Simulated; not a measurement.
# By hand: energy of one form of WO3 over another

This concerns the energy of one form of WO3 over another. The value is E(A) − E(B), in meV per atom.

A: WO3 (Pbca), 32 atoms in the cell; this is a cell whose start was taken from, or built on, an entry of a structure database, and that this text hasn't matched to a measured one; spin state with PBE: run without spin. Conventional cell: a = 7.518 Å, b = 7.879 Å, c = 7.730 Å, α = β = γ = 90.00°.

B: WO3 (P2₁/c), 16 atoms in the cell; this is a cell whose start was taken from, or built on, an entry of a structure database, and that this text hasn't matched to a measured one; spin state with PBE: run without spin.
```yaml
crystal:
  lattice:
    - [0.00000, -5.36310, 0.00000]
    - [-5.38231, 0.00000, -0.06536]
    - [0.10983, 0.00000, -7.87906]
  atoms:
    - { symbol: W, position: [0.72925, 0.25065, 0.28212] }
    - { symbol: W, position: [0.27075, 0.74935, 0.71788] }
    - { symbol: W, position: [0.22925, 0.74935, 0.21788] }
    - { symbol: W, position: [0.77075, 0.25065, 0.78212] }
    - { symbol: O, position: [0.99221, 0.50811, 0.76629] }
    - { symbol: O, position: [0.00779, 0.49189, 0.23371] }
    - { symbol: O, position: [0.49221, 0.49189, 0.73371] }
    - { symbol: O, position: [0.50779, 0.50811, 0.26629] }
    - { symbol: O, position: [0.27965, 0.74974, 0.99630] }
    - { symbol: O, position: [0.72035, 0.25026, 0.00370] }
    - { symbol: O, position: [0.77965, 0.25026, 0.50370] }
    - { symbol: O, position: [0.22035, 0.74974, 0.49630] }
    - { symbol: O, position: [0.99822, 0.99804, 0.23380] }
    - { symbol: O, position: [0.00178, 0.00196, 0.76620] }
    - { symbol: O, position: [0.49822, 0.00196, 0.26620] }
    - { symbol: O, position: [0.50178, 0.99804, 0.73380] }
```

Setting: static, neutral cells (PAW) whose structures rest at the PBE level. The program runs with its PAW set soft_1. Other levels take these structures. The lattices are those relaxed with PBE, so at other levels the solids can be strained, which adds to the spread. Larger cells are relaxed from a start prepared with the learned potential CHGNet, on a coarser mesh till forces fall under 0.03 eV/Å, which some starts already meet. A dispersion term (D3(BJ), or D4 for r2SCAN) was computed beside these levels and is taken off wherever the name lacks it. Space groups of crystals are read within 0.01 Å. Spin-orbit coupling is left out. The d electrons get no Hubbard U.

Total energies of the cells in eV, at zero smearing width. They compare only within one column; the weights balance every element.

| cell | atoms | weight | PBE | RPBE |
|---|---|---|---|---|
| A: WO3 (Pbca) | 32 | +1 | -96716.26047 | -96861.48543 |
| B: WO3 (P2₁/c) | 16 | −2 | -48358.10378 | -48430.70194 |

PBE: (-96716.26047) − 2 × (-48358.10378) = -0.053 eV; dividing by 32 atoms gives -2 meV/atom.

RPBE: (-96861.48543) − 2 × (-48430.70194) = -0.082 eV; dividing by 32 atoms gives -3 meV/atom.
